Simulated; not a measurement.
Wurtzite ZnTe (metastable phase), treated with PBE-D4 (PAW).

Numerical settings: plane-wave cutoff 520 eV, 12×12×6 k mesh (along the axes of the cell as run), Fermi–Dirac smearing 0.01 eV, scalar-relativistic PAW data made under PBE.

Shape and atoms are relaxed at each volume.

Pressure at four volumes; x = ln(V/28.194 Å³). One pressure is withheld.

| V (Å³/atom) | x | P (GPa) |
|---|---|---|
| 27.066 | -0.0408 | ? |
| 27.630 | -0.0202 | 1.04 |
| 28.194 | 0.0000 | 0.00 |
| 29.322 | 0.0392 | -1.75 |

Q: Pass a parabola P(x) through the three rows shown, estimate the bulk modulus and its pressure derivative near zero pressure, and predict the withheld pressure.

A: Slopes between the rows: (0.00 − (1.04))/(0.0000 − (-0.0202)) = -51.49 and (-1.75 − (0.00))/(0.0392 − (0.0000)) = -44.64 GPa. Their difference over the span 0.0594 is c = 6.85/0.0594 = 115.3 GPa, so P(x) = 1.04 + (-51.49)(x − (-0.0202)) + 115.3 (x − (-0.0202))(x − (0.0000)). At the middle row B = −dP/dx = −[-51.49 + 115.3 × 0.0202] = 49.2 GPa, and B′ = dB/dP = 2c/B = 4.7. At x = -0.0408 the parabola gives 2.20 GPa; the run gives 2.20 GPa. The Birch–Murnaghan fit to the energies at all volumes has B0 = 49.0 GPa and B′ = 4.6.

Note: the bulk modulus comes from volumes at which shape and atoms were relaxed.

Spin–orbit coupling is not included.

The program is a first-principles code.
